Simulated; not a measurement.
A periodic model of molten B10C6Te36: The frame is taken from the liquid, at a set temperature of 1350 K (mean kinetic temperature of the stretch 1432 K), run with the CHGNet potential and a short-range wall. The volume is set by the preparation, not predicted. It is a model cell: composition and starting density were chosen by hand, and all elements were melted together. Levels lie close to the Fermi energy in this frame, and no moments were tried. The stretch lasted under a few ps.

```xyz
52
Lattice="11.2188 0.0000 0.0000 0.0000 11.2188 0.0000 0.0000 0.0000 11.2188" Properties=species:S:1:pos:R:3 pbc="T T T"
B      4.7006     4.2436    10.4095
B      1.2047     1.6071     2.5559
B      9.8375     2.9643     6.5992
B     10.5607     4.8642     1.9829
B      9.8807     2.5398     3.8283
B      9.8612     2.3117     1.0306
B     10.1113     3.2402     5.1714
B     11.0345     8.3701    10.1148
B      4.8483     7.4791     3.3481
B      8.8112    10.4435     7.9226
C      9.9435     9.1368     9.6967
C      9.0002     9.9199     9.2970
C     10.5747     3.3932     1.6022
C     10.7314     2.0427     2.4867
C      5.9431     8.3163     3.8795
C      9.0702     1.4673     0.2009
Te     5.2663     4.5790     6.2216
Te     1.1215     0.7267     0.4674
Te     6.5445     8.7776    11.1515
Te     9.5666     9.2157     4.0197
Te     5.5150    10.9531     6.4469
Te     6.7732    10.2395     3.6776
Te     3.1148     2.8829     5.7391
Te     5.0072     6.0127     9.1462
Te     0.5450     6.8189     1.7931
Te     8.7744     6.1679     1.0705
Te     0.2663     3.5283     8.0979
Te     2.1784     1.0695     7.3631
Te     2.8423     3.1080     2.2054
Te     2.5702     8.9120     0.6101
Te     8.4134     5.8976     6.2030
Te     7.8638     2.3583     4.6419
Te     3.2881     6.0460     3.3120
Te     0.2690     7.0553     6.9168
Te     1.3770    11.0812     4.0614
Te     3.3719     8.5268     4.4673
Te     2.4647     5.2359    10.5386
Te     5.6446     4.2748     0.9550
Te     1.7779     8.8912     9.1023
Te    10.0225    10.9942     6.3318
Te     8.5635     3.3627     8.1309
Te     7.5018     8.7514     6.9999
Te     6.6157     5.9149     3.1992
Te     9.9290     9.0719     1.1055
Te     4.5313    10.1450    10.3338
Te     6.9881     1.2573     0.8922
Te    10.6903     5.1277     4.2370
Te    10.0958     0.7747     9.8586
Te     4.3956     0.6057     2.3201
Te     3.6987     2.6701     9.4549
Te     7.2588     0.9504     8.2065
Te    10.5355     6.1684     9.5668
```

The numbers are results of PBE-D3(BJ), scalar-relativistic without spin-orbit coupling, PAW (unnamed code default set, large-core Te) (plane waves to 420 eV), not measurements. Sampling: one k-point at (1/4, 1/4, 1/4); Fermi-Dirac width 0.1 eV; no spin polarisation. One k-point is coarse where levels lie close to the Fermi energy, as here: forces can move by some tenths of an eV/Å on a denser mesh.

Q: What static pressure (without the ions' kinetic part) does the frame have on this sampling and cutoff?

A: 2.60 GPa

Q: Give the DFT forces beside those of the CHGNet potential, and the mean absolute difference of the components.

A: 
```json
[
 {"atom": "B1", "Fx": "-0.44", "Fy": "1.45", "Fz": "-1.49", "Fx CHGNet": "-1.28", "Fy CHGNet": "1.36", "Fz CHGNet": "-2.15"},
 {"atom": "B2", "Fx": "-2.92", "Fy": "-0.52", "Fz": "0.18", "Fx CHGNet": "-1.64", "Fy CHGNet": "-0.72", "Fz CHGNet": "-0.28"},
 {"atom": "B3", "Fx": "1.64", "Fy": "-0.68", "Fz": "2.43", "Fx CHGNet": "1.08", "Fy CHGNet": "-0.58", "Fz CHGNet": "4.80"},
 {"atom": "B4", "Fx": "-0.44", "Fy": "-0.51", "Fz": "0.26", "Fx CHGNet": "-0.59", "Fy CHGNet": "-0.12", "Fz CHGNet": "-0.08"},
 {"atom": "B5", "Fx": "1.42", "Fy": "-2.77", "Fz": "-3.64", "Fx CHGNet": "-0.09", "Fy CHGNet": "-1.70", "Fz CHGNet": "-2.50"},
 {"atom": "B6", "Fx": "0.84", "Fy": "-0.73", "Fz": "1.01", "Fx CHGNet": "-0.17", "Fy CHGNet": "-0.80", "Fz CHGNet": "-0.02"},
 {"atom": "B7", "Fx": "0.46", "Fy": "0.51", "Fz": "-1.95", "Fx CHGNet": "0.78", "Fy CHGNet": "0.95", "Fz CHGNet": "-3.08"},
 {"atom": "B8", "Fx": "1.08", "Fy": "-1.38", "Fz": "-0.06", "Fx CHGNet": "1.69", "Fy CHGNet": "-1.92", "Fz CHGNet": "0.03"},
 {"atom": "B9", "Fx": "2.60", "Fy": "1.04", "Fz": "-0.34", "Fx CHGNet": "0.92", "Fy CHGNet": "-0.10", "Fz CHGNet": "-0.75"},
 {"atom": "B10", "Fx": "-2.41", "Fy": "-0.41", "Fz": "0.16", "Fx CHGNet": "-2.13", "Fy CHGNet": "0.05", "Fz CHGNet": "-0.60"},
 {"atom": "C11", "Fx": "-1.47", "Fy": "0.68", "Fz": "-0.44", "Fx CHGNet": "-0.87", "Fy CHGNet": "0.57", "Fz CHGNet": "0.46"},
 {"atom": "C12", "Fx": "1.26", "Fy": "-0.19", "Fz": "0.26", "Fx CHGNet": "0.33", "Fy CHGNet": "0.62", "Fz CHGNet": "0.00"},
 {"atom": "C13", "Fx": "0.48", "Fy": "1.15", "Fz": "1.18", "Fx CHGNet": "0.68", "Fy CHGNet": "0.78", "Fz CHGNet": "1.95"},
 {"atom": "C14", "Fx": "0.07", "Fy": "2.86", "Fz": "1.01", "Fx CHGNet": "0.31", "Fy CHGNet": "3.08", "Fz CHGNet": "0.53"},
 {"atom": "C15", "Fx": "-0.09", "Fy": "-0.88", "Fz": "-1.00", "Fx CHGNet": "0.41", "Fy CHGNet": "0.60", "Fz CHGNet": "0.21"},
 {"atom": "C16", "Fx": "-2.28", "Fy": "-0.57", "Fz": "-0.24", "Fx CHGNet": "-2.00", "Fy CHGNet": "-0.27", "Fz CHGNet": "0.34"},
 {"atom": "Te17", "Fx": "0.50", "Fy": "0.33", "Fz": "0.73", "Fx CHGNet": "0.12", "Fy CHGNet": "0.11", "Fz CHGNet": "0.18"},
 {"atom": "Te18", "Fx": "1.41", "Fy": "-0.73", "Fz": "-0.33", "Fx CHGNet": "0.24", "Fy CHGNet": "0.25", "Fz CHGNet": "0.72"},
 {"atom": "Te19", "Fx": "1.11", "Fy": "-0.75", "Fz": "0.33", "Fx CHGNet": "1.40", "Fy CHGNet": "-1.04", "Fz CHGNet": "0.53"},
 {"atom": "Te20", "Fx": "0.25", "Fy": "0.05", "Fz": "0.15", "Fx CHGNet": "0.06", "Fy CHGNet": "0.05", "Fz CHGNet": "-0.06"},
 {"atom": "Te21", "Fx": "-0.78", "Fy": "-0.30", "Fz": "-0.11", "Fx CHGNet": "-0.28", "Fy CHGNet": "-0.31", "Fz CHGNet": "-0.21"},
 {"atom": "Te22", "Fx": "-0.30", "Fy": "-0.26", "Fz": "-0.69", "Fx CHGNet": "-0.54", "Fy CHGNet": "-1.29", "Fz CHGNet": "-0.08"},
 {"atom": "Te23", "Fx": "0.12", "Fy": "1.14", "Fz": "-1.46", "Fx CHGNet": "0.53", "Fy CHGNet": "1.12", "Fz CHGNet": "-1.02"},
 {"atom": "Te24", "Fx": "0.12", "Fy": "0.50", "Fz": "-0.89", "Fx CHGNet": "-0.04", "Fy CHGNet": "-0.11", "Fz CHGNet": "-0.03"},
 {"atom": "Te25", "Fx": "1.56", "Fy": "-0.34", "Fz": "0.17", "Fx CHGNet": "-0.16", "Fy CHGNet": "-0.57", "Fz CHGNet": "-0.04"},
 {"atom": "Te26", "Fx": "-0.58", "Fy": "-0.75", "Fz": "-0.31", "Fx CHGNet": "0.43", "Fy CHGNet": "-0.61", "Fz CHGNet": "0.34"},
 {"atom": "Te27", "Fx": "0.70", "Fy": "-0.39", "Fz": "0.02", "Fx CHGNet": "-0.30", "Fy CHGNet": "-0.28", "Fz CHGNet": "-0.76"},
 {"atom": "Te28", "Fx": "-0.75", "Fy": "-1.72", "Fz": "0.54", "Fx CHGNet": "-0.46", "Fy CHGNet": "-1.20", "Fz CHGNet": "0.87"},
 {"atom": "Te29", "Fx": "-0.27", "Fy": "-0.42", "Fz": "0.04", "Fx CHGNet": "-0.72", "Fy CHGNet": "-0.93", "Fz CHGNet": "0.49"},
 {"atom": "Te30", "Fx": "0.18", "Fy": "-0.09", "Fz": "0.60", "Fx CHGNet": "-0.13", "Fy CHGNet": "-0.21", "Fz CHGNet": "0.42"},
 {"atom": "Te31", "Fx": "-0.21", "Fy": "0.78", "Fz": "0.21", "Fx CHGNet": "-0.23", "Fy CHGNet": "0.82", "Fz CHGNet": "0.07"},
 {"atom": "Te32", "Fx": "-0.63", "Fy": "-0.09", "Fz": "-1.18", "Fx CHGNet": "1.21", "Fy CHGNet": "0.00", "Fz CHGNet": "-0.95"},
 {"atom": "Te33", "Fx": "-1.50", "Fy": "-1.97", "Fz": "-0.46", "Fx CHGNet": "-0.40", "Fy CHGNet": "-0.93", "Fz CHGNet": "0.03"},
 {"atom": "Te34", "Fx": "-0.12", "Fy": "0.11", "Fz": "0.43", "Fx CHGNet": "-0.12", "Fy CHGNet": "-0.03", "Fz CHGNet": "0.34"},
 {"atom": "Te35", "Fx": "0.13", "Fy": "0.42", "Fz": "-0.11", "Fx CHGNet": "0.11", "Fy CHGNet": "0.85", "Fz CHGNet": "-0.77"},
 {"atom": "Te36", "Fx": "-1.95", "Fy": "2.25", "Fz": "1.86", "Fx CHGNet": "-0.33", "Fy CHGNet": "1.26", "Fz CHGNet": "1.00"},
 {"atom": "Te37", "Fx": "-0.08", "Fy": "0.31", "Fz": "0.09", "Fx CHGNet": "0.75", "Fy CHGNet": "-0.28", "Fz CHGNet": "-0.28"},
 {"atom": "Te38", "Fx": "1.87", "Fy": "-0.97", "Fz": "1.92", "Fx CHGNet": "1.46", "Fy CHGNet": "-0.52", "Fz CHGNet": "1.81"},
 {"atom": "Te39", "Fx": "-0.71", "Fy": "-0.24", "Fz": "-0.30", "Fx CHGNet": "-0.77", "Fy CHGNet": "-0.30", "Fz CHGNet": "-0.08"},
 {"atom": "Te40", "Fx": "1.99", "Fy": "1.24", "Fz": "-1.12", "Fx CHGNet": "0.87", "Fy CHGNet": "-0.03", "Fz CHGNet": "-0.68"},
 {"atom": "Te41", "Fx": "-1.26", "Fy": "1.59", "Fz": "1.75", "Fx CHGNet": "-1.17", "Fy CHGNet": "1.31", "Fz CHGNet": "1.00"},
 {"atom": "Te42", "Fx": "-0.92", "Fy": "-0.64", "Fz": "-0.29", "Fx CHGNet": "0.05", "Fy CHGNet": "-0.07", "Fz CHGNet": "0.17"},
 {"atom": "Te43", "Fx": "1.05", "Fy": "0.62", "Fz": "1.14", "Fx CHGNet": "0.30", "Fy CHGNet": "1.00", "Fz CHGNet": "0.55"},
 {"atom": "Te44", "Fx": "0.16", "Fy": "0.48", "Fz": "-0.06", "Fx CHGNet": "0.08", "Fy CHGNet": "-0.01", "Fz CHGNet": "-0.22"},
 {"atom": "Te45", "Fx": "-0.17", "Fy": "1.12", "Fz": "-0.82", "Fx CHGNet": "-0.81", "Fy CHGNet": "1.08", "Fz CHGNet": "-0.91"},
 {"atom": "Te46", "Fx": "0.98", "Fy": "0.18", "Fz": "-0.24", "Fx CHGNet": "1.21", "Fy CHGNet": "0.10", "Fz CHGNet": "-0.44"},
 {"atom": "Te47", "Fx": "0.41", "Fy": "1.01", "Fz": "0.29", "Fx CHGNet": "0.13", "Fy CHGNet": "0.19", "Fz CHGNet": "-0.32"},
 {"atom": "Te48", "Fx": "0.32", "Fy": "0.43", "Fz": "-0.36", "Fx CHGNet": "0.31", "Fy CHGNet": "-0.67", "Fz CHGNet": "-0.33"},
 {"atom": "Te49", "Fx": "-0.46", "Fy": "-0.09", "Fz": "0.43", "Fx CHGNet": "0.25", "Fy CHGNet": "0.20", "Fz CHGNet": "-0.02"},
 {"atom": "Te50", "Fx": "-0.27", "Fy": "-1.34", "Fz": "0.21", "Fx CHGNet": "-0.24", "Fy CHGNet": "-0.89", "Fz CHGNet": "-0.25"},
 {"atom": "Te51", "Fx": "-1.55", "Fy": "-0.86", "Fz": "0.52", "Fx CHGNet": "-0.54", "Fy CHGNet": "-0.86", "Fz CHGNet": "0.24"},
 {"atom": "Te52", "Fx": "-0.14", "Fy": "0.36", "Fz": "-0.06", "Fx CHGNet": "0.30", "Fy CHGNet": "1.00", "Fz CHGNet": "-0.20"}
]
```
(forces in eV/Å)
Mean absolute difference 0.520 eV/Å against an r.m.s. DFT component of 1.05 eV/Å.
